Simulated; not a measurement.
Al on the 1x1 (100) surface of rock-salt MgO (cut with top plane Mg + O), one in a 2x2 cell, energies for each (36.2 Å²). Energies are against an atom of fcc Al, without zero-point or thermal terms; each row is named by its start.

Host crystal: rock-salt MgO, with a band gap (PBE, scalar-relativistic without spin-orbit coupling).

Level of theory: PBE (plane waves to 420 eV, PAW).

Model: 33-atom slab, 6.4 Å thick at the start under the adsorbate (thin: gaps and levels are the slab's own), 3x3x1 mesh, Fermi-Dirac 0.01 eV, dipole correction, 16 atoms held, the rest relaxed; each run with such symmetry as its start has; spin-polarised, no spin-orbit, no U, no dispersion correction.

A negative adsorption energy means that the adsorbate is more stable on the surface than in its reference. Starts that drift may end in the same place: the bridge start slides to the top-O site. "Bonded to" is a rough label by distance, not a test of bonding: it differs between these two rows though the Al–O bond is the same, and in the hollow it leaves out O, the nearest atom. Heights count from the host atoms within 0.3 Å of the top one. Moments of ungapped slabs depend on the mesh.

| starting site | E_ads (eV) | height (Å) | nearest host atom (Å) | bonded to | change of the vacuum step (eV) | lateral drift (Å) | moment (μB) |
|---|---|---|---|---|---|---|---|
| top O | 2.35 | 2.13 | O 1.95 | O | 1.96 | 0.0 | 1.0 |
| top Mg | 3.20 | 3.11 | Mg 3.08 | Mg | 0.34 | 0.0 | 1.0 |
| hollow Mg-Mg-O-O | 2.71 | 2.22 | O 2.60 | 2 Mg | 1.17 | 0.0 | 1.0 |
| bridge Mg-O (span 2.1 Å) | 2.34 | 2.12 | O 1.95 | 2 Mg + O | 1.94 | 1.1 | 1.0 |
